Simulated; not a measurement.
Start from ZrTiO4 (space group P2_12_12, No. 18; a = 4.725 Å, b = 5.076 Å, c = 5.628 Å; a cell from a computed database, its experimental status unchecked).

Calculations: PBEsol/PAW, no SOC.

Base values:

Gap character: direct at Γ
Band gap: 2.78 eV
Width of the top valence band: 0.72 eV

One thing is altered: every lattice vector is shortened by 4.70 %, atoms relaxed at fixed cell.

Q: How does this affect the gap character?

A: The gap character changes from direct at Γ to indirect, Y–Γ (40 % along) → Γ.

Q: What does the calculation give for the band gap after the change?

A: The band gap increases by 0.135 eV to 2.92 eV.

Q: Estimate the effect on the energy relative to the base.

A: The energy grows by 150 meV/atom.

Q: Estimate the effect on the width of the top valence band.

A: The width of the top valence band increases by 0.16 eV to 0.88 eV.

The cells carry an imposed strain or load. Whether these cells are dynamically stable was not tested. All final runs are without spin polarisation.
